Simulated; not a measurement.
Take Ta in the bcc (W type) structure (space group Im-3m, No. 229; a = 3.320 Å; relaxed with 0.1 eV smearing) as the base. Axes: x, y, z lie along the cube axes.

All numbers come from PBE, without spin-orbit coupling.

Strains are applied to the cell and any free atomic positions relax; under biaxial strain the out-of-plane vector relaxes too.

One change was made to it. Results:

The pressure (mean of the normal stresses, compression positive) goes from zero to -3.7 GPa; the shortest interatomic distance rises by 0.045 bohr, from 5.434 bohr to 5.479 bohr; the energy rises by 21 meV/atom.

### Question
What was done to the base?
A) biaxial strain +3.00 %, plane normal [001], relaxed out of plane
B) biaxial strain +2.50 %, plane normal [001], relaxed out of plane
C) biaxial strain +0.50 %, plane normal [001], relaxed out of plane

### Answer
A, biaxial strain +3.00 %, plane normal [001], relaxed out of plane. For comparison, the energy relative to the base in the other runs: biaxial strain +2.50 %, plane normal [001], relaxed out of plane gives +15 meV/atom; biaxial strain +0.50 %, plane normal [001], relaxed out of plane gives +0.6 meV/atom.

No phonon test of stability was made. All final runs are without spin polarisation.
